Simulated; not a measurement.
## A15 W (0 0 1) on alpha cristobalite (0 0 1) (film strained to the substrate, started from cuts of the bulks and a machine-learned relaxation)

A periodic stack without vacuum, A15 W (0 0 1) on alpha cristobalite (0 0 1) (film strained to the substrate, started from cuts of the bulks and a machine-learned relaxation): substrate slab Si8O14, film W16, surface cells [[0, 1], [-1, 0]] and [[0, 1], [-1, 0]], film strained by +0.1 and +0.1 %, outermost planes Si/Si and W/W as cut, which need not be the usual terminations and can put a slab off its formula.

The start was prepared with a machine-learned potential, and the result is one local minimum, with the in-plane cell held and forces under 0.04 eV/Å; the film can end far from its bulk form.

Levels used, each named beside its values: PBE (plane waves to 420 eV, PAW); r2SCAN (plane waves to 500 eV, PAW). Geometries and values that name no level are of the first. Scalar-relativistic, without spin–orbit coupling; the runs are not spin-polarised. Its k-point mesh 6×6×1, Fermi–Dirac width 0.05 eV.

- interface area: 25.8 Å²
- period: 24.50 Å
- gaps between the outermost planes at the two interfaces: 1.30 and 1.84 Å
- Si–W contacts across the interfaces within 1.22 times the sum of covalent radii: 7, mean 2.75 Å
- O–W contacts across the interfaces within 1.22 times the sum of covalent radii: 1, mean 2.36 Å
- hole barrier (PBE, at the middle of a substrate layer that carries a field): 3.12 eV
- electron barrier (PBE, at the middle of a substrate layer that carries a field): 2.39 eV
- hole barrier (r2SCAN on the PBE geometry, at the middle of a substrate layer that carries a field): 3.45 eV
- electron barrier (r2SCAN on the PBE geometry, at the middle of a substrate layer that carries a field): 2.69 eV
- slope of the mean potential energy in the substrate: +2.0 MV/cm × e

```
CELL_PARAMETERS angstrom
      5.07813    -0.00369     0.24154
     -0.00023     5.08288     0.12817
      1.24344     1.52994    24.63235
ATOMIC_POSITIONS crystal
  Si 0.22770 0.17070 0.17969
  Si 0.84715 0.81657 0.03400
  Si 0.76066 0.30715 0.10814
  Si 0.27869 0.64037 0.25248
  O  0.25433 0.35104 0.22999
  O  0.45300 0.24613 0.12935
  O  0.80480 0.62443 0.09225
  O  0.94019 0.21152 0.15674
  O  0.25083 0.86281 0.20204
  O  0.83795 0.13849 0.05388
  Si 0.08670 0.05201 0.47014
  Si 0.74381 0.69576 0.32512
  Si 0.62013 0.16473 0.39767
  Si 0.07291 0.52320 0.54770
  O  0.12985 0.24532 0.51774
  O  0.31018 0.11142 0.41866
  O  0.66220 0.47354 0.37519
  O  0.79556 0.09965 0.44879
  O  0.05354 0.66795 0.30295
  O  0.10558 0.74569 0.49420
  O  0.56769 0.66756 0.27438
  O  0.70382 0.98580 0.34742
  W  0.03209 0.12130 0.65324
  W  0.03753 0.62712 0.64473
  W  0.73477 0.84201 0.74900
  W  0.23671 0.84183 0.74902
  W  0.50987 0.36428 0.70003
  W  0.55747 0.43047 0.60086
  W  0.98507 0.34468 0.75027
  W  0.53754 0.89574 0.64459
  W  0.93619 0.04736 0.85330
  W  0.93657 0.53979 0.85188
  W  0.63667 0.75364 0.94760
  W  0.14479 0.75475 0.94885
  W  0.40569 0.26519 0.91416
  W  0.45847 0.31642 0.80655
  W  0.88637 0.26009 0.95898
  W  0.43635 0.79640 0.85086
```
